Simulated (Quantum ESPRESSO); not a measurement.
# Zone-centre phonon calculation of BaSnO3 (Pm-3m, 5 atoms in the cell) at several settings

```
CELL_PARAMETERS angstrom
      4.24623     0.00000     0.00000
      0.00000     4.24623     0.00000
      0.00000     0.00000     4.24623
ATOMIC_POSITIONS crystal
  Ba 0.50000 0.50000 0.50000
  Sn 0.00000 0.00000 0.00000
  O  0.00000 0.50000 0.00000
  O  0.50000 0.00000 0.00000
  O  0.00000 0.00000 0.50000
```

Base: PBE, PseudoDojo standard norm-conserving (PBE) pseudopotentials in Quantum ESPRESSO 7.5. Its settings: ecutwfc = 85 Ry; occupations = smearing; smearing = gaussian; degauss = 0.0036749 Ry; potentials = {Ba: Ba.upf, Sn: Sn.upf, O: O.upf}; K_POINTS = automatic 5 5 5 0 0 0; conv_thr = 1e-10 Ry. Starting volume 15.31 Å³ per atom.

Each line gives the change from the base single point and the result:

- K_POINTS: automatic 5 5 5 0 0 0 → automatic 2 2 2 0 0 0; ph.x.tr2_ph: default → 1e-14; ph.x.fildyn: default → dyn.G; dynmat.x.fildyn: default → dyn.G; dynmat.x.asr: default → crystal: pressure -3.22 GPa; zone-centre frequencies (cm⁻¹; negative means imaginary) 0, 0, 0, 82, 82, 82, 146, 146, 146, 188, 188, 188, 482, 482, 482.
- conv_thr: 1e-10 Ry → 7.3e-06 Ry; ph.x.tr2_ph: default → 1e-14; ph.x.fildyn: default → dyn.G; dynmat.x.fildyn: default → dyn.G; dynmat.x.asr: default → crystal: pressure -5.68 GPa; zone-centre frequencies (cm⁻¹; negative means imaginary) 0, 0, 0, 98, 98, 98, 204, 204, 204, 235, 235, 235, 516, 516, 516.
- ecutwfc: 85 Ry → 59 Ry; ph.x.tr2_ph: default → 1e-14; ph.x.fildyn: default → dyn.G; dynmat.x.fildyn: default → dyn.G; dynmat.x.asr: default → crystal: pressure -14.43 GPa; zone-centre frequencies (cm⁻¹; negative means imaginary) 0, 0, 0, 92, 92, 92, 165, 165, 165, 200, 200, 200, 499, 499, 499.

The starting cell comes from a database of computed structures (which also holds hypothetical and non-ambient phases and stackings), without a prior relaxation at this level. Its lattice was rescaled by a random factor within 2.5 % of one. In the base run, with a pressure of about -6 GPa the cell is away from its equilibrium volume at this level. The run gives no clean gap (levels at the Fermi energy touch, overlap or are partly filled at this smearing), which alone does not show that the compound is a metal.

Frequencies and response belong to this unrelaxed cell, and polar modes hold no LO-TO splitting.
